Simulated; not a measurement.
## KCl: band gap against strain

KCl (rock salt, Fm-3m, 32.484 Å³/atom at rest, cube axes along x, y and z) under a strain ε along a cube axis (axis z), the other axes held. PBE in a plane-wave DFT program (PAW, default set), 420 eV, 9×9×9 Γ-centred mesh, Fermi-Dirac smearing 0.05 eV; ions are relaxed within the symmetry of each cell. Gaps are the smallest over the k-mesh and a band path, without spin-orbit coupling; in all rows the valence edge lies at Γ and the conduction edge at Γ.

Here s stands for strain and Eg for gap.

```csv
strain (%),gap (eV)
0.00,5.047
0.50,5.030
1.00,5.013
1.50,4.996
3.00,?
```

Fit Eg of the 4 rows that show it with a straight line. Means: s 0.75000, Eg 5.0215. About the means, the sum of products is -0.042500 and the sum of squares of s is 1.2500; the slope is their ratio. Least squares gives Eg = 5.0470 - 0.03400·s. Residuals (row less fit): 0.0000, 0.0000, 0.0000, 0.0000; standard error 0.0000 (degrees of freedom: 2). Over these rows the gap moves by -3.4 ± 0.03 eV per unit strain.

Problem. Predict the withheld Eg at s = 3.00 from the fit, and compare with the calculation.

Solution. Eg = 5.0470 - 0.03400 × 3.0 = 4.9450 eV. The calculation gives 4.946 eV, 0.0010 eV above the prediction (1.0 % of the range of Eg in the table). The row lies outside the fitted rows, so this is an extrapolation. The fitted rows scatter only by rounding.

Rows are the converged runs of the series near zero and its far end; series whose fitted rows scatter by over a few per cent of the range, as at a crossing or softening among them, aren't shown in this form. Most that stay on the fit to the last digits aren't either.
